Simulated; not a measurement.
A structure of (SrSnO3)4/(NaNbO3)4 cubic perovskite (001) superlattice on NaNbO3 (SrSnO3 and NaNbO3 held in this type, which need not be the stable form; untilted, as the cell's symmetry holds it, where a distortion can lie lower) off equilibrium:

```
CELL_PARAMETERS angstrom
      3.97622     0.00000     0.00000
      0.00000     3.97622     0.00000
      0.00000     0.00000    32.48400
ATOMIC_POSITIONS crystal
  Sr 0.00000 0.00000 0.00000
  O  0.50000 0.50000 0.00000
  Sn 0.50000 0.50000 0.06380
  O  0.50000 0.00000 0.06380
  O  0.00000 0.50000 0.06380
  Sr 0.00000 0.00000 0.12759
  O  0.50000 0.50000 0.12759
  Sn 0.50000 0.50000 0.19139
  O  0.50000 0.00000 0.19139
  O  0.00000 0.50000 0.19139
  Sr 0.00000 0.00000 0.25519
  O  0.50000 0.50000 0.25519
  Sn 0.50000 0.50000 0.31899
  O  0.50000 0.00000 0.31899
  O  0.00000 0.50000 0.31899
  Sr 0.00000 0.00000 0.38278
  O  0.50000 0.50000 0.38278
  Sn 0.50000 0.50000 0.44658
  O  0.50000 0.00000 0.44658
  O  0.00000 0.50000 0.44658
  Na 0.00000 0.00000 0.50908
  O  0.50000 0.50000 0.50908
  Nb 0.50000 0.50000 0.57028
  O  0.50000 0.00000 0.57028
  O  0.00000 0.50000 0.57028
  Na 0.00000 0.00000 0.63149
  O  0.50000 0.50000 0.63149
  Nb 0.50000 0.50000 0.69269
  O  0.50000 0.00000 0.69269
  O  0.00000 0.50000 0.69269
  Na 0.00000 0.00000 0.75389
  O  0.50000 0.50000 0.75389
  Nb 0.50000 0.50000 0.81509
  O  0.50000 0.00000 0.81509
  O  0.00000 0.50000 0.81509
  Na 0.00000 0.00000 0.87630
  O  0.50000 0.50000 0.87630
  Nb 0.50000 0.50000 0.93750
  O  0.50000 0.00000 0.93750
  O  0.00000 0.50000 0.93750
```

Calculation: PBE (plane waves to 420 eV, PAW). Scalar-relativistic, without spin–orbit coupling; the runs are not spin-polarised. Its k-point mesh 9×9×1, Fermi–Dirac width 0.05 eV.

Task: What forces act on the atoms (eV/Å, in the order given), and what is the pressure?

Result: 
```json
[
 {"atom": "Sr1", "Fx": "0.000", "Fy": "0.000", "Fz": "0.196"},
 {"atom": "O2", "Fx": "0.000", "Fy": "0.000", "Fz": "-0.539"},
 {"atom": "Sn3", "Fx": "0.000", "Fy": "0.000", "Fz": "1.099"},
 {"atom": "O4", "Fx": "0.000", "Fy": "0.000", "Fz": "-0.448"},
 {"atom": "O5", "Fx": "0.000", "Fy": "0.000", "Fz": "-0.448"},
 {"atom": "Sr6", "Fx": "0.000", "Fy": "0.000", "Fz": "0.585"},
 {"atom": "O7", "Fx": "0.000", "Fy": "0.000", "Fz": "-0.739"},
 {"atom": "Sn8", "Fx": "0.000", "Fy": "0.000", "Fz": "0.963"},
 {"atom": "O9", "Fx": "0.000", "Fy": "0.000", "Fz": "-0.404"},
 {"atom": "O10", "Fx": "0.000", "Fy": "0.000", "Fz": "-0.404"},
 {"atom": "Sr11", "Fx": "0.000", "Fy": "0.000", "Fz": "0.581"},
 {"atom": "O12", "Fx": "0.000", "Fy": "0.000", "Fz": "-0.734"},
 {"atom": "Sn13", "Fx": "0.000", "Fy": "0.000", "Fz": "0.956"},
 {"atom": "O14", "Fx": "0.000", "Fy": "0.000", "Fz": "-0.406"},
 {"atom": "O15", "Fx": "0.000", "Fy": "0.000", "Fz": "-0.406"},
 {"atom": "Sr16", "Fx": "0.000", "Fy": "0.000", "Fz": "0.633"},
 {"atom": "O17", "Fx": "0.000", "Fy": "0.000", "Fz": "-0.749"},
 {"atom": "Sn18", "Fx": "0.000", "Fy": "0.000", "Fz": "0.892"},
 {"atom": "O19", "Fx": "0.000", "Fy": "0.000", "Fz": "-0.661"},
 {"atom": "O20", "Fx": "0.000", "Fy": "0.000", "Fz": "-0.661"},
 {"atom": "Na21", "Fx": "0.000", "Fy": "0.000", "Fz": "-0.124"},
 {"atom": "O22", "Fx": "0.000", "Fy": "0.000", "Fz": "1.818"},
 {"atom": "Nb23", "Fx": "0.000", "Fy": "0.000", "Fz": "-2.396"},
 {"atom": "O24", "Fx": "0.000", "Fy": "0.000", "Fz": "0.431"},
 {"atom": "O25", "Fx": "0.000", "Fy": "0.000", "Fz": "0.431"},
 {"atom": "Na26", "Fx": "0.000", "Fy": "0.000", "Fz": "-0.221"},
 {"atom": "O27", "Fx": "0.000", "Fy": "0.000", "Fz": "1.414"},
 {"atom": "Nb28", "Fx": "0.000", "Fy": "0.000", "Fz": "-1.841"},
 {"atom": "O29", "Fx": "0.000", "Fy": "0.000", "Fz": "0.324"},
 {"atom": "O30", "Fx": "0.000", "Fy": "0.000", "Fz": "0.324"},
 {"atom": "Na31", "Fx": "0.000", "Fy": "0.000", "Fz": "-0.229"},
 {"atom": "O32", "Fx": "0.000", "Fy": "0.000", "Fz": "1.433"},
 {"atom": "Nb33", "Fx": "0.000", "Fy": "0.000", "Fz": "-2.027"},
 {"atom": "O34", "Fx": "0.000", "Fy": "0.000", "Fz": "0.361"},
 {"atom": "O35", "Fx": "0.000", "Fy": "0.000", "Fz": "0.361"},
 {"atom": "Na36", "Fx": "0.000", "Fy": "0.000", "Fz": "-0.367"},
 {"atom": "O37", "Fx": "0.000", "Fy": "0.000", "Fz": "1.770"},
 {"atom": "Nb38", "Fx": "0.000", "Fy": "0.000", "Fz": "-2.315"},
 {"atom": "O39", "Fx": "0.000", "Fy": "0.000", "Fz": "0.773"},
 {"atom": "O40", "Fx": "0.000", "Fy": "0.000", "Fz": "0.773"}
]
```

Pressure: 5.21 GPa.
